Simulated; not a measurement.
System: AlCl₃ (C2/m, No. 12). Method: r²SCAN-D4 (plane waves, PAW).

Numerical settings: plane-wave cutoff 560 eV, 8×8×6 k mesh (along the axes of the cell as run), Fermi–Dirac smearing 0.01 eV, scalar-relativistic PAW data made under PBE.

Energies at three volumes about the minimum:

| V (Å³/atom) | E − E_lowest (meV/atom) |
|---|---|
| 21.924 | 0.52 |
| 22.372 | 0.00 |
| 22.819 | 0.44 |

**Question.** Fit a parabola by hand: where is the minimum, and what is the bulk modulus?

**Answer.** Slopes: (0.00 − 0.52)/(22.372 − 21.924) = -1.161 and (0.44 − 0.00)/(22.819 − 22.372) = 0.984 meV/Å³. Curvature E″ = 2 × (0.984 − (-1.161))/(22.819 − 21.924) = 4.793 meV/Å⁶. From the middle of the first interval, the slope vanishes at V0 = 22.1480 − (-1.161)/4.793 = 22.390 Å³/atom. B = V0 E″ = 22.390 × 4.793 meV/Å³ × 0.1602 GPa per meV/Å³ = 17.2 GPa. The full Birch–Murnaghan fit to all volumes gives V0 = 22.372 Å³/atom and B0 = 17.0 GPa.

Shape and atoms are relaxed at each volume.

Note: the bulk modulus comes from volumes at which shape and atoms were relaxed.
